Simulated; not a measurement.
# Short convergence ladders for Mg₂Sn (Fm-3m, 3 atoms in the cell)

```xyz
3
Lattice="0.0000 3.3699 3.3699 3.3699 0.0000 3.3699 3.3699 3.3699 0.0000" Properties=species:S:1:pos:R:3 pbc="T T T"
Mg     1.6849     1.6849     1.6849
Mg     5.0548     5.0548     5.0548
Sn     0.0000     0.0000     0.0000
```

Base method: PBE (plane waves, PAW).

Base settings: basis.ecutwfc = 420 eV; kpoints.mp_grid.grid = 6 6 6; hamiltonian.xc = pbe; hamiltonian.pseudopotentials = {kind: paw} (the program's default PAW files); scf.occupations.method = fermi_dirac; scf.occupations.width = 0.01 eV.

Core times come from one kind of shared machine, to one figure; runs under 30 s give none.

**Zone-centre phonons against the mesh**

In this ladder: phonons.method = dfpt.

Frequencies are those of the unrelaxed cell, without the LO-TO term of polar crystals.

Only quantities that move along the ladder and can be compared are tabulated.

| kpoints.mp_grid.grid | highest zone-centre frequency (cm⁻¹) | lowest optical frequency (cm⁻¹) | core time / last (rough) |
|---|---|---|---|
| 3 3 3 | 219.8 | 184.8 | – |
| 4 4 4 | 218.2 | 195.8 | – |
| 5 5 5 | 209.8 | 194.9 | – |
| 7 7 7 | 222.7 | 194.7 | – |
| 8 8 8 | 222.7 | 194.6 | – |
| 10 10 10 | 222.1 | 194.5 | 0.2 |
| 13 13 13 | 219.2 | 194.4 | 0.4 |
| 16 16 16 | 218.9 | 194.4 | 0.6 |
| 19 19 19 | 218.8 | 194.4 | 1 |

Coarsest kpoints.mp_grid.grid that holds the lowest optical frequency within 1 cm⁻¹ of the last step, with all finer ones: 5 5 5; the step before is off by 1.4 cm⁻¹.

Coarsest kpoints.mp_grid.grid that holds the highest zone-centre frequency within 5 cm⁻¹ of the last step, with all finer ones: 7 7 7; the step before is off by 9.0 cm⁻¹.

**The q mesh of the phonons**

In this ladder: phonons.method = dfpt.

Only quantities that move along the ladder and can be compared are tabulated.

Thermal sums run over frequencies interpolated from this q mesh.

| phonons.qmesh | vibrational free energy at 300 K (meV/atom) | core time / last (rough) |
|---|---|---|
| 1 1 1 | -22.94 | – |
| 2 2 2 | -26.68 | 0.06 |
| 3 3 3 | -25.71 | 0.1 |
| 6 6 6 | -25.13 | 1 |

State of the vibrational free energy at 300 K at the end of the ladder: still drifting one way, by 1.6 meV/atom over the last two steps, so the last step is no safe reference.

On the base run: the starting cell has typed, rounded lattice constants, without a prior relaxation at this level. Its lattice was rescaled by up to half a per cent.

Keys are those of the program.
